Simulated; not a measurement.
Si (diamond structure), cut as (110) film, 5 layers, monohydride; geometry relaxed with PBE. The relaxation kept the symmetry of its start, so a lower minimum of less symmetry isn't excluded. The in-plane lattice is held at the bulk value. With PBE the gap on the k-mesh of the run is 1.08 eV. k-points: Γ-centred 5×7×1 mesh; occupations: Fermi-Dirac, 0.020 eV; spin polarisation not allowed. Scalar-relativistic, no spin-orbit coupling.

Task: What gap does HSE06 give on the same geometry and mesh?

Result: 1.68 eV, wider by 0.60 eV.
